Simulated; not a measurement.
## Surface energy of the W(100) slab, the mean of its two faces: levels of theory

This concerns the surface energy of the W(100) slab, the mean of its two faces. Reaction: 13 W (bcc) → cell A.

A: a slab of W (bcc, Im-3m) cut along (100), 13 atoms, square cell of 3.18 Å (10.1 Å²), symmetry P4/mmm within 0.02 Å, 18.8 Å thick under 16 Å of vacuum, in-plane vectors held at the crystal's; planes from bottom to top: W × 13; all atoms within 0.5 Å of the crystal's sites, in a cell too small to show a reconstruction; spin state with PBE: run without spin.

The program with PAW potentials; structures come from PBE relaxations, nuclei static, no net charge. The program runs with its PAW set soft_1. Other levels take these structures. The lattices are those relaxed with PBE, so at other levels the solids can be strained, which adds to the spread. A dispersion term (D3(BJ), or D4 for r2SCAN) was computed beside these levels and is taken off wherever the name lacks it. Spin-orbit coupling is left out.

```
Level       value (J/m²)
----------  ------------
PBE                 4.00
PBE+D3(BJ)          4.87
LDA                 4.36
PBEsol                 …
RPBE                3.83
r2SCAN+D4           4.66
```

What belongs in the gaps?


- PBEsol, value (J/m²): 4.31

The levels shown span 1.04 J/m², from RPBE (3.83) to PBE+D3(BJ) (4.87).

Rough cost of one single point on cell A, against PBEsol's on the same shared machine and with each level's own mesh and cutoff: r2SCAN about 2 times.
